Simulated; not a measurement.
## A computed series for SrZrO3: element substitutions

Take SrZrO$_{3}$ (space group I4/mcm, No. 140; a = 5.736 Å, c = 8.324 Å; a cell from a computed database, its experimental status unchecked) as the base.

Each row replaces one element on all its sites; cell and atoms are relaxed.

The values are results of PBEsol, no spin-orbit coupling, not measurements.

```csv
variant,band gap,shortest interatomic distance
base,3.71 eV,2.081 Å
O → C,zero,2.170 Å
O → N,zero,2.140 Å
Sr → Mg,…,…
```

**Question.** Some entries are withheld; estimate them.

**Answer.** 
- Sr → Mg, band gap: 2.03 eV
- Sr → Mg, shortest interatomic distance: 1.996 Å

Other magnetic orders, which the real material may have, were not ruled out. Stability against distortions was not tested. As relaxed here, SrZrC3, SrZrN3 and MgZrO3 are hypothetical phases, not in the database extracts checked. Spin-polarised in the final run: SrZrN3; the other runs are not. SrZrC3 (to Pm-3m) changed shape or symmetry markedly on relaxing and may have left the parent's structure type. SrZrC3 has a high density of states at the Fermi level and may be magnetic at this level.
